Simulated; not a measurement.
Base system: ZnO in the wurtzite structure (space group P6_3mc, No. 186).

```yaml
crystal:
  lattice:
    - [3.27948, 0.00000, 0.00000]
    - [-1.63974, 2.84011, 0.00000]
    - [0.00000, 0.00000, 5.29371]
  atoms:
    - { symbol: Zn, position: [0.33333, 0.66667, 0.00146] }
    - { symbol: Zn, position: [0.66667, 0.33333, 0.50146] }
    - { symbol: O, position: [0.33333, 0.66667, 0.38054] }
    - { symbol: O, position: [0.66667, 0.33333, 0.88054] }
```

Cartesian axes are those of the cell as printed.

All numbers come from PBE, scalar-relativistic without spin-orbit coupling.

For the base:

The valence-band top at Γ is 0.00, 0.00, -0.08 eV and the band gap comes out as 0.74 eV.

Modification: uniaxial strain ε_xx = +3.00 %, all other strain components held at zero, atoms relaxed at fixed cell.

Q: What does the calculation give for the valence-band top at Γ after the change?

A: The valence-band top at Γ (three highest levels, from the VBM) changes from 0.00, 0.00, -0.08 eV to 0.00, -0.07, -0.09 eV.

Q: How does this affect the band gap?

A: The band gap falls by 0.06 eV to 0.68 eV.

Stability against distortions was not tested.
